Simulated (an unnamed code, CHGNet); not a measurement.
# TiO2 (Pbca, No. 61): equilibrium volume per atom by level of theory

No measured value is used here.

| level (code) | value (Å³/atom) |
|---|---|
| CHGNet-r²SCAN (CHGNet) | 10.78 |
| LDA (unnamed code) | [?] |
| PBE (unnamed code) | 10.98 |
| r²SCAN+rVV10 (unnamed code) | 10.65 |

**Question.** What belongs in the gaps?

**Answer.** 
- LDA (unnamed code), value (Å³/atom): 10.36

CHGNet-r²SCAN, LDA, PBE, r²SCAN+rVV10: the relaxation could not lower the start's symmetry, so the cell can be a saddle point above a distorted one. K meshes differ between the levels. The unnamed code's density-functional and Hartree–Fock values are scalar-relativistic unless marked +SOC, with PAW data made under PBE.

Machine-learned potentials (CHGNet-r²SCAN) are trained on DFT data, which may include these solids.
